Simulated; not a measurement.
Consider the energy of configuration A over configuration B. The value is E(A) − E(B).

Cell A: a layer of C (graphite, P6₃/mmc), 33 atoms, hexagonal cell of 9.86 Å (84.2 Å²), symmetry P3m1 within 0.02 Å, 2.0 Å thick under 16 Å of vacuum, in-plane vectors held at the crystal's; planes from bottom to top: C32 | Ru, its two faces unlike (dipole correction applied); added, foreign or displaced atoms, above the top plane: Ru bound to 4 C at 2.01–2.41 Å; spin state with PBE: net moment 2.0 μB a cell, k-point mesh 3×3×1.
```xyz
33
Lattice="9.8600 0.0000 0.0000 -4.9300 8.5390 0.0000 0.0000 0.0000 17.9184" Properties=species:S:1:pos:R:3 pbc="T T T"
C      0.0004     0.0021     8.0105
C     -0.0026     1.4247     7.9968
C     -1.2320     2.1344     7.9723
C     -1.2334     3.5574     7.9665
C     -2.4650     4.2701     7.9723
C     -2.4650     5.6896     7.9968
C     -3.6954     6.4035     8.0105
C     -3.6968     7.8278     8.0182
C      2.4650     0.0000     8.0199
C      2.4650     1.4224     8.0182
C      1.2308     2.1333     8.0105
C      1.2244     3.5505     8.0069
C     -0.0072     4.2654     7.9756
C     -0.0105     5.6893     8.0069
C     -1.2345     6.4035     8.0105
C     -1.2332     7.8278     8.0182
C      4.9296     0.0021     8.0105
C      4.9326     1.4247     7.9968
C      3.6991     2.1333     8.0105
C      3.7056     3.5505     8.0069
C      2.4650     4.2573     8.0313
C      2.4650     5.6927     7.9509
C      1.2220     6.4103     8.0313
C      1.2301     7.8381     8.0069
C      7.3950     0.0083     7.9756
C      7.3950     1.4242     7.9665
C      6.1620     2.1344     7.9723
C      6.1634     3.5574     7.9665
C      4.9371     4.2654     7.9756
C      4.9404     5.6893     8.0069
C      3.7080     6.4103     8.0313
C      3.6999     7.8381     8.0069
Ru     2.4650     5.6927     9.9616
```

Cell B: a layer of C (graphite, P6₃/mmc), 33 atoms, hexagonal cell of 9.86 Å (84.2 Å²), symmetry P6mm within 0.02 Å, 1.7 Å thick under 16 Å of vacuum, in-plane vectors held at the crystal's; planes from bottom to top: C32 | Ru, its two faces unlike (dipole correction applied); added, foreign or displaced atoms, above the top plane: Ru bound to 6 C at 2.25 Å; spin state with PBE: net moment 1.6 μB a cell, k-point mesh 3×3×1.
```xyz
33
Lattice="9.8600 0.0000 0.0000 -4.9300 8.5390 0.0000 0.0000 0.0000 17.4715" Properties=species:S:1:pos:R:3 pbc="T T T"
C     -0.0005     0.0039     7.9927
C     -0.0009     1.4237     7.9921
C     -1.2325     2.1347     7.9927
C     -1.2325     3.5569     7.9921
C     -2.4619     4.2671     7.9927
C     -2.4619     5.6950     7.9927
C     -3.6819     6.4132     7.9956
C     -3.6939     7.8289     7.9927
C      2.4659    -0.0005     7.9921
C      2.4655     1.4193     7.9927
C      1.2289     2.1332     7.9927
C      1.2169     3.5489     7.9956
C     -0.0031     4.2671     7.9927
C     -0.0031     5.6950     7.9927
C     -1.2325     6.4053     7.9921
C     -1.2325     7.8274     7.9927
C      4.9291    -0.0005     7.9921
C      4.9295     1.4193     7.9927
C      3.6975     2.1167     7.9956
C      3.6975     3.5447     7.9878
C      2.4536     4.2629     7.9878
C      2.4536     5.6993     7.9878
C      1.2169     6.4132     7.9956
C      1.2289     7.8289     7.9927
C      7.3954     0.0039     7.9927
C      7.3959     1.4237     7.9921
C      6.1661     2.1332     7.9927
C      6.1781     3.5489     7.9956
C      4.9414     4.2629     7.9878
C      4.9414     5.6993     7.9878
C      3.6975     6.4174     7.9878
C      3.6975     7.8454     7.9956
Ru     3.6975     4.9811     9.7205
```

Plane-wave PAW calculations with the program, its default PAW set, cutoff 420 eV, 500 eV for r2SCAN. The structures are at rest with PBE+D3(BJ), within the held lattices; other levels are single points on them. HSE06 runs on coarser k-point meshes, mended by the PBE difference between the two meshes. Neutral cells; Fermi-Dirac smearing of at most 0.05 eV in the solids, energies taken to zero width. The lattices are those relaxed with PBE+D3(BJ), so at other levels the solids can be strained, which adds to the spread. Larger cells are relaxed from a start prepared with the learned potential CHGNet, on a coarser mesh till forces fall under 0.03 eV/Å, which some starts already meet. A dispersion term (D3(BJ), or D4 for r2SCAN) was computed beside these levels and is taken off wherever the name lacks it. Static lattices, no vibrational contributions. Cells are local rest points, mostly with their start's symmetry. No search over spin orders was made beyond those shown. No correction for cell size. The state moves with the level: A has a net moment of 2.2 μB with r2SCAN and 2.0 μB with PBE. The state moves with the level: B has a net moment of 2.0 μB with HSE06 and 1.6 μB with PBE.

### Question
Predict the value from HSE06.

### Answer
0.60 eV for A less B, so B lies lower.

### Question
List the value at the remaining levels and say how far they part.

### Answer
```tsv
Method	value (eV)	less HSE06
PBE	0.69	0.09
r2SCAN	1.00	0.40
```

The levels shown span 0.40 eV, from HSE06 (0.60) to r2SCAN (1.00).
